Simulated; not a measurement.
# A constructed model of the (100) surface of fcc Al, a pseudomorphic layer of In in the host's stacking (bottom of the slab: a bare face, its two planes held)

These are PBE (plane waves to 420 eV, PAW) values and carry that method's errors.

Slab: 7 atoms, 12.0 Å thick at the start; k 13x13x1, smearing 0.1 eV, dipole-corrected; 2 atoms held, the rest relaxed; the In layer was started too close to the Al and moved outwards by 0.54 Å, so the energy released (per cell) depends on that start; start symmetry kept, larger cells not searched; no spin, no spin-orbit, no U. It is one candidate, not shown to be the stable structure of the face.

```yaml
work_function_of_the_top_face: 3.73 eV
energy_released_by_relaxation: 0.54 eV
cost: roughly 70 core-seconds
```
